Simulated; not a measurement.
Surface energy of the (31-43) surface of hcp Re in its 1x1 cell, outermost plane spacing 0.10 Å in the ideal cut, worked from total energies, which count from the potentials' own zero.

These are LDA, at the PBE geometry (plane waves to 420 eV, PAW) values and carry that method's errors.

Slab: 36 atoms, 10.5 Å thick at the start (thin: gaps and levels are the slab's own); k 7x4x1, smearing 0.1 eV, dipole-corrected; single point; on the structure that PBE left under its start's symmetry; no spin, no spin-orbit, no U.

```json
[
 {"quantity": "slab, Re36", "value": "-381849.8670 eV"},
 {"quantity": "bulk cell, Re2, on the slab's in-plane mesh", "value": "-21215.2379 eV"},
 {"quantity": "area of one face", "value": "49.111 Å²"}
]
```

Task: What surface energy follows, as the mean over the slab's two faces?

Result: the slab holds N = 18 bulk cells, so E(slab) − N·E(bulk) = 24.414 eV. Divided by 2A = 98.22 Å² this is 248.6 meV/Å², and with 1 eV/Å² = 16.02 J/m², γ = 3.98 J/m².
